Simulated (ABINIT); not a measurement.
# Worked example: self-consistent single point of LiMg (Cm, 6 atoms in the cell) in ABINIT

Computed with PBEsol, norm-conserving pseudopotentials (PseudoDojo nc-sr-04 PBEsol standard) (plane waves; ABINIT).

This input was run:

```
# LiMg, PseudoDojo nc-sr-04 PBEsol standard
pp_dirpath "./"
pseudos "Li.upf, Mg.upf"
acell 3*1.0 Angstrom
rprim
         5.6163250000   -1.5737450000   -0.0000000000
         5.6163250000    1.5737450000    0.0000000000
        -2.1549470000    0.0000000000    7.1011870000
natom 6
ntypat 2
znucl 3 12
typat 1 1 1 2 2 2
xcart
         3.7667441321   -0.0000000000    1.9673838584
         6.7737634714   -0.0000000000    2.3762702058
        -0.7025278767    0.0000000000    4.3205041945
         0.0089672451    0.0000000000    0.0629875287
         2.3183329536    0.0000000000    4.6930324646
         6.0666021929   -0.0000000000    6.6998279108
      Angstrom
ecut 42
occopt 3
tsmear 0.136 eV
nband 27
kptopt 1
ngkpt 7 7 3
nshiftk 1
shiftk 0 0 0
nstep 100
tolvrs 1.0e-11
prtwf 0
prtden 0
prtvol 1
```

Output, abridged:

```
 Symmetries : space group Cm (#  8); Bravais mC (1-face-center monocl.)

 -outvars: echo values of preprocessed input variables --------
            acell      1.8897261329E+00  1.8897261329E+00  1.8897261329E+00 Bohr
             ecut      4.20000000E+01 Hartree
              ixc     -116133
         kptrlatt        7    0    0      0    7    0      0    0    3
          kptrlen      4.16352587E+01
            natom           6
            nband          27
            ngfft          72      72      90
             nkpt          44
            nstep         100
             nsym           2
           ntypat           2
           occopt           3
            rprim      5.6163250000E+00 -1.5737450000E+00 -0.0000000000E+00
                       5.6163250000E+00  1.5737450000E+00  0.0000000000E+00
                      -2.1549470000E+00  0.0000000000E+00  7.1011870000E+00
          spgroup           8
           tolvrs      1.00000000E-11
           tsmear      4.99790825E-03 Hartree
            typat      1  1  1  2  2  2
             xred      3.8849000000E-01  3.8849000000E-01  2.7705000001E-01
                       6.6724000000E-01  6.6724000000E-01  3.3463000000E-01
                       5.4180000002E-02  5.4180000002E-02  6.0841999999E-01
                       2.4999999994E-03  2.4999999994E-03  8.8700000014E-03
                       3.3318000000E-01  3.3318000000E-01  6.6088000001E-01
                       7.2109000000E-01  7.2109000000E-01  9.4348000001E-01
            znucl        3.00000   12.00000

== DATASET  1 ==================================================================

 Real(R)+Recip(G) space primitive vectors, cartesian coordinates (Bohr,Bohr^-1):
 R(1)= 10.6133161 -2.9739471  0.0000000  G(1)=  0.0471106 -0.1681267  0.0142963
 R(2)= 10.6133161  2.9739471  0.0000000  G(2)=  0.0471106  0.1681267  0.0142963
 R(3)= -4.0722597  0.0000000 13.4192986  G(3)=  0.0000000  0.0000000  0.0745195
 Unit cell volume ucvol=  8.4711846E+02 bohr^3
 Angles (23,13,12)=  1.06237324E+02  1.06237324E+02  3.13067038E+01 degrees

 getcut: wavevector=  0.0000  0.0000  0.0000  ngfft=  72  72  90
         ecut(hartree)=     42.000   => boxcut(ratio)=   2.19987

12 -116133 1 -1 1944                          pspcod,pspxc,lmax,lloc,mmax
     nproj     2     2

12 -116133 1 -1 1510                          pspcod,pspxc,lmax,lloc,mmax
     nproj     2     2

   1.37945882E+03                                ecore*ucvol(ha*bohr**3)

_setup2: Arith. and geom. avg. npw (full set) are   11013.776   11013.770

--- !BeginCycle
solver: {iscf: 7, nstep: 100, nline: 4, wfoptalg: 0, }
tolerances: {tolvrs: 1.00E-11, }
...

     iter   Etot(hartree)      deltaE(h)  residm     vres2
 ETOT  1  -199.24441609585    -1.992E+02 4.224E-01 2.905E+03
 ETOT  2  -199.38961538322    -1.452E-01 4.055E-03 1.443E+01
 ETOT  3  -199.39004770758    -4.323E-04 5.745E-04 5.234E-01
 ETOT  4  -199.39006427459    -1.657E-05 2.114E-04 4.815E-02
 ETOT  5  -199.39006873074    -4.456E-06 7.844E-05 1.015E-03
 ETOT  6  -199.39006878688    -5.614E-08 1.817E-05 1.656E-05
 ETOT  7  -199.39006878740    -5.158E-10 1.342E-05 4.637E-07
 ETOT  8  -199.39006878740     4.945E-12 7.457E-06 1.049E-08
 ETOT  9  -199.39006878741    -1.441E-11 4.632E-06 6.057E-10
 ETOT 10  -199.39006878741     3.610E-12 4.358E-06 4.020E-11
 ETOT 11  -199.39006878740     4.718E-12 2.630E-06 1.115E-12

 At SCF step   11       vres2   =  1.12E-12 < tolvrs=  1.00E-11 =>converged.

 Cartesian components of stress tensor (hartree/bohr^3)
  sigma(1 1)= -1.86951876E-05  sigma(3 2)=  0.00000000E+00
  sigma(2 2)=  2.48135063E-06  sigma(3 1)= -2.13598013E-06
  sigma(3 3)=  4.62475299E-06  sigma(2 1)=  0.00000000E+00

 ----iterations are completed or convergence reached----

 reduced coordinates (array xred) for    6 atoms
       0.388489999997      0.388489999997      0.277050000007
       0.667240000001      0.667240000001      0.334629999999
       0.054180000002      0.054180000002      0.608419999994
       0.002499999999      0.002499999999      0.008870000001
       0.333179999998      0.333179999998      0.660880000006
       0.721089999998      0.721089999998      0.943480000006
 cartesian forces (eV/Angstrom) at end:
    1     -0.00938506158468    -0.00000000000000    -0.05237867954205
    2      0.03653968936284    -0.00000000000000     0.02981488082519
    3     -0.04129533877996    -0.00000000000000    -0.00704705044041
    4     -0.01621385777536    -0.00000000000000     0.04338608078759
    5      0.02678533809897    -0.00000000000000     0.06920861636855
    6      0.00356923067819    -0.00000000000000    -0.08298384799887
 frms,max,avg= 3.4449830E-02 8.2983848E-02   2.214E-04  0.000E+00  6.529E-04 e/A
 length scales=  1.889726132886  1.889726132886  1.889726132886 bohr
              =  1.000000000000  1.000000000000  1.000000000000 angstroms
 Fermi (or HOMO) energy (hartree) =   0.08530   Average Vxc (hartree)=  -0.29509
 Eigenvalues (hartree) for nkpt=  44  k points:
 kpt#   1, nband= 27, wtk=  0.00680, kpt=  0.0000  0.0000  0.0000 (reduced coord)
  -2.69110   -2.69008   -2.68910   -1.59735   -1.59697   -1.59668   -1.47732   -1.47713
  -1.47657   -1.47651   -1.47614   -1.47559   -1.47512   -1.47487   -1.47482   -0.13060
  -0.03006    0.00310    0.03992    0.04393    0.06997    0.12348    0.21639    0.25021
   0.26479    0.28191    0.32638
      occupation numbers for kpt#   1
   2.00000    2.00000    2.00000    2.00000    2.00000    2.00000    2.00000    2.00000
   2.00000    2.00000    2.00000    2.00000    2.00000    2.00000    2.00000    2.00000
   2.00000    2.00000    1.99977    1.99949    1.91093    0.00096    0.00000    0.00000
   0.00000    0.00000    0.00000
 prteigrs : prtvol=0 or 1, do not print more k-points.

--- !EnergyTerms
comment             : Components of total free energy in Hartree
kinetic             :  1.17195285758166E+02
hartree             :  8.17226790586921E+01
xc                  : -2.82146253650169E+01
Ewald energy        : -7.56242454235260E+01
psp_core            :  1.62841312333082E+00
local_psp           : -2.28175227516525E+02
non_local_psp       : -6.79164514728418E+01
internal            : -1.99384171837721E+02
'-kT*entropy'       : -5.89694968054001E-03
total_energy        : -1.99390068787402E+02
total_energy_eV     : -5.42567969964579E+03
band_energy         : -5.22502189413199E+01
...

-Cartesian components of stress tensor (GPa)         [Pressure=  1.1365E-01 GPa]
- sigma(1 1)= -5.50031316E-01  sigma(3 2)=  0.00000000E+00
- sigma(2 2)=  7.30038437E-02  sigma(3 1)= -6.28426946E-02
- sigma(3 3)=  1.36064908E-01  sigma(2 1)=  0.00000000E+00

 Calculation completed.
```

The run converged in 11 iterations.

The starting cell comes from a database of computed structures (which also holds hypothetical and non-ambient phases and stackings), without a prior relaxation at this level.

Cost on one core of a shared machine: roughly 9 min.
